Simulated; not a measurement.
## Mg, response to strain

Base system: Mg in the hcp (Mg type) structure (space group P6_3/mmc, No. 194; a = 3.195 Å, c = 5.197 Å; relaxed with 0.1 eV smearing). Axes: x lies along a and z along c of the hexagonal cell.

Strains are applied to the cell and any free atomic positions relax.

Computed with PBE (PAW; 420 eV plane waves; scalar-relativistic without spin-orbit coupling).

Notes on the quantities. energy relative to the base: free energy F.

```
change                       energy relative to the base  volume per atom
---------------------------  ---------------------------  ---------------
base                                          0 meV/atom         22.97 Å³
tensor shear ε_xz = +1.43 %                +1.0 meV/atom         22.97 Å³
tensor shear ε_xz = +0.57 %                +0.2 meV/atom         22.97 Å³
tensor shear ε_xz = +1.71 %                +1.5 meV/atom         22.97 Å³
tensor shear ε_xz = +0.86 %                +0.4 meV/atom         22.97 Å³
tensor shear ε_xz = +0.29 %                 0.0 meV/atom         22.97 Å³
tensor shear ε_xz = +1.14 %                +0.6 meV/atom         22.97 Å³
tensor shear ε_xz = +2.00 %                +2.0 meV/atom         22.96 Å³
```

Whether these cells are dynamically stable was not tested.
